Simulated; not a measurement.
Structure of amorphous Si$_{30}$N$_{44}$Hf$_{3}$ (periodic cell):

```yaml
crystal:
  lattice:
    - [9.54683, 0.00000, 0.00000]
    - [0.00000, 9.54683, 0.00000]
    - [0.00000, 0.00000, 9.54683]
  atoms:
    - { symbol: Si, position: [0.79618, 0.60109, 0.95063] }
    - { symbol: Si, position: [0.99346, 0.06779, 0.74837] }
    - { symbol: Si, position: [0.11353, 0.34131, 0.93782] }
    - { symbol: Si, position: [0.82515, 0.05849, 0.00034] }
    - { symbol: Si, position: [0.36560, 0.38838, 0.76211] }
    - { symbol: Si, position: [0.24804, 0.96623, 0.18784] }
    - { symbol: Si, position: [0.04035, 0.98410, 0.42096] }
    - { symbol: Si, position: [0.72129, 0.84788, 0.68433] }
    - { symbol: Si, position: [0.85332, 0.32668, 0.81846] }
    - { symbol: Si, position: [0.54154, 0.16664, 0.45058] }
    - { symbol: Si, position: [0.82921, 0.11991, 0.55284] }
    - { symbol: Si, position: [0.19190, 0.86520, 0.68628] }
    - { symbol: Si, position: [0.22501, 0.76672, 0.40671] }
    - { symbol: Si, position: [0.07752, 0.36734, 0.58335] }
    - { symbol: Si, position: [0.87324, 0.34965, 0.14296] }
    - { symbol: Si, position: [0.47343, 0.86419, 0.57125] }
    - { symbol: Si, position: [0.61060, 0.28033, 0.88497] }
    - { symbol: Si, position: [0.98844, 0.60331, 0.72884] }
    - { symbol: Si, position: [0.44771, 0.05661, 0.73454] }
    - { symbol: Si, position: [0.37185, 0.67204, 0.23408] }
    - { symbol: Si, position: [0.37911, 0.42754, 0.06522] }
    - { symbol: Si, position: [0.23019, 0.04406, 0.94464] }
    - { symbol: Si, position: [0.14730, 0.26105, 0.25486] }
    - { symbol: Si, position: [0.77228, 0.76847, 0.13611] }
    - { symbol: Si, position: [0.69218, 0.37875, 0.42438] }
    - { symbol: Si, position: [0.75771, 0.06907, 0.25209] }
    - { symbol: Si, position: [0.65400, 0.53760, 0.68804] }
    - { symbol: Si, position: [0.02948, 0.82008, 0.95331] }
    - { symbol: Si, position: [0.46157, 0.19504, 0.15925] }
    - { symbol: Si, position: [0.65101, 0.66342, 0.40461] }
    - { symbol: N, position: [0.78801, 0.70349, 0.29830] }
    - { symbol: N, position: [0.10639, 0.34961, 0.40299] }
    - { symbol: N, position: [0.35341, 0.07253, 0.07824] }
    - { symbol: N, position: [0.93831, 0.96449, 0.89858] }
    - { symbol: N, position: [0.45322, 0.04521, 0.55146] }
    - { symbol: N, position: [0.32425, 0.31892, 0.21290] }
    - { symbol: N, position: [0.50919, 0.34060, 0.42050] }
    - { symbol: N, position: [0.16452, 0.89902, 0.04153] }
    - { symbol: N, position: [0.05448, 0.80862, 0.39524] }
    - { symbol: N, position: [0.09056, 0.74379, 0.79018] }
    - { symbol: N, position: [0.70084, 0.53141, 0.51840] }
    - { symbol: N, position: [0.82642, 0.98533, 0.66682] }
    - { symbol: N, position: [0.25581, 0.38113, 0.62485] }
    - { symbol: N, position: [0.53049, 0.32169, 0.04602] }
    - { symbol: N, position: [0.63134, 0.79517, 0.53008] }
    - { symbol: N, position: [0.55067, 0.89287, 0.75764] }
    - { symbol: N, position: [0.69598, 0.38876, 0.76381] }
    - { symbol: N, position: [0.48090, 0.54890, 0.76303] }
    - { symbol: N, position: [0.92210, 0.70402, 0.03948] }
    - { symbol: N, position: [0.30839, 0.78483, 0.57010] }
    - { symbol: N, position: [0.46519, 0.22661, 0.78587] }
    - { symbol: N, position: [0.27895, 0.40213, 0.91961] }
    - { symbol: N, position: [0.09600, 0.99598, 0.60634] }
    - { symbol: N, position: [0.81385, 0.42805, 0.99249] }
    - { symbol: N, position: [0.49144, 0.61111, 0.34629] }
    - { symbol: N, position: [0.79134, 0.66305, 0.76012] }
    - { symbol: N, position: [0.75016, 0.94246, 0.12115] }
    - { symbol: N, position: [0.84227, 0.17548, 0.13717] }
    - { symbol: N, position: [0.69658, 0.22250, 0.52007] }
    - { symbol: N, position: [0.82211, 0.41109, 0.30252] }
    - { symbol: N, position: [0.75380, 0.17103, 0.87885] }
    - { symbol: N, position: [0.37599, 0.60961, 0.06884] }
    - { symbol: N, position: [0.87276, 0.04801, 0.39448] }
    - { symbol: N, position: [0.57642, 0.11086, 0.27888] }
    - { symbol: N, position: [0.01079, 0.43634, 0.81382] }
    - { symbol: N, position: [0.30215, 0.96027, 0.80105] }
    - { symbol: N, position: [0.15036, 0.07724, 0.29612] }
    - { symbol: N, position: [0.11378, 0.16796, 0.87545] }
    - { symbol: N, position: [0.21779, 0.60684, 0.32097] }
    - { symbol: N, position: [0.05949, 0.34823, 0.11600] }
    - { symbol: N, position: [0.65380, 0.69169, 0.01361] }
    - { symbol: N, position: [0.00602, 0.53994, 0.56539] }
    - { symbol: N, position: [0.94621, 0.23179, 0.65513] }
    - { symbol: N, position: [0.33850, 0.84616, 0.28232] }
    - { symbol: Hf, position: [0.98201, 0.58327, 0.35512] }
    - { symbol: Hf, position: [0.32903, 0.43983, 0.42139] }
    - { symbol: Hf, position: [0.47443, 0.71182, 0.90424] }
```

Methods: PBE, scalar-relativistic without spin-orbit coupling; r2SCAN, scalar-relativistic without spin-orbit coupling; HSE06, scalar-relativistic without spin-orbit coupling. Neutral PBE cell, which sets geometry, pressure and energy: sampling: a 2×2×2 Γ-centred mesh; Fermi-Dirac width 0.02 eV; no spin polarisation. Exact exchange is cut at the faces of this 10 Å cell, which leaves hybrid gaps a finite-size error.

The cell was made by melting and quenching with the CHGNet potential and then relaxed with DFT. N atoms were pushed apart under 1.9 Å during the dynamics, to hinder bonds among them. The hot cell started wider than the set density and was brought back towards it in steps. It is the lowest in DFT energy of 2 quenches. It is a model cell: composition and starting density were chosen by hand, and all elements were melted together. No dispersion term was used. Its density started from a set value of 3.81 and ended at 3.81 g/cm³. The quench (nominally 300 K/ps over its main leg) was far faster than any real one, so the model tends to hold more defects than a real film. A cell of this size samples the disorder only roughly. The volume was held where the preparation left it.

Task: Give the pressure and the spacing of the highest filled and lowest empty levels.

Result: 
The pressure on a 2×2×2 Γ-centred mesh is 2.51 GPa, the largest force and stress component on that mesh (the relaxation ran on the zone centre alone) is 0.12 eV/Å and 4.1 GPa and the level gap on a 2×2×2 Γ-centred mesh (PBE) comes out as 2.09 eV. The level gap at the zone centre (PBE) is 2.12 eV and the level gap at the zone centre (r2SCAN) is 2.55 eV. The level gap at the zone centre (HSE06) is 3.42 eV and the distance between the nearest levels spread over more than a fifth of the atoms or a third of the atoms of their main element (six at least) (PBE, zone centre) is 2.47 eV.

Task: At PBE and the zone centre, how localised are the states just below and above the Fermi level (participation number: the atoms over which a state spreads)?

Result: The highest filled state is spread over 12.4 atoms' worth, largest on N42, with weights by element (charge in smoothed Voronoi cells) N 0.90, Si 0.10, Hf 0.01. The lowest empty state is spread over 10.5 atoms' worth, largest on Hf77, with weights by element (charge in smoothed Voronoi cells) N 0.41, Si 0.32, Hf 0.28.

At PBE the levels at the filled edge of the gap are localised (band-tail or defect states), and the nearest spread-out levels lie 2.5 eV apart at the zone centre.

Cut-offs for bonds: Si-Si 2.60 Å, Si-N 2.16 Å, Si-Hf 2.89 Å, N-N 1.70 Å, N-Hf 2.71 Å, Hf-Hf 3.34 Å. Two cations that share two anions don't count as bonded, nor two that share one unless they lie closer than Si-Si 2.38 Å, Si-Hf 2.81 Å, Hf-Hf 3.25 Å.

Added carriers, by the program with PBE, scalar-relativistic without spin-orbit coupling on the zone centre alone. Charged cells keep the cell fixed and stand in a uniform background, with no image correction, at a width of 0.01 eV; where the count is odd the moment is locked at 1 μB, unless the neutral cell bore moments. Each starts from the undistorted neutral geometry alone. PBE's self-interaction favours spread-out carriers, so it can miss traps that a hybrid finds.

Task: What happens at PBE when the cell takes an extra electron and the atoms relax?

Result: Relaxation lowers the charged cell by 0.40 eV. The largest moves are N48 0.20 Å, N56 0.17 Å, Si27 0.15 Å, Hf77 0.15 Å. The level that holds the added charge spreads over 9.5 atoms' worth, most on Hf77 (weight 0.22): a partly localised carrier. No bond crosses its cut-off with a change of over 0.15 Å (metal-metal contacts aside). Made neutral again at that geometry, the cell lies +0.88 eV from the neutral start.

Task: What happens at PBE when the cell takes a hole and the atoms relax?

Result: Relaxation lowers the charged cell by 0.10 eV. The largest moves are N31 0.06 Å, N57 0.06 Å, N42 0.05 Å, N61 0.04 Å. The level that was emptied spreads over 13.4 atoms' worth, most on N42 (weight 0.13): a partly localised carrier. No bond crosses its cut-off with a change of over 0.15 Å (metal-metal contacts aside). Made neutral again at that geometry, the cell lies +0.15 eV from the neutral start.
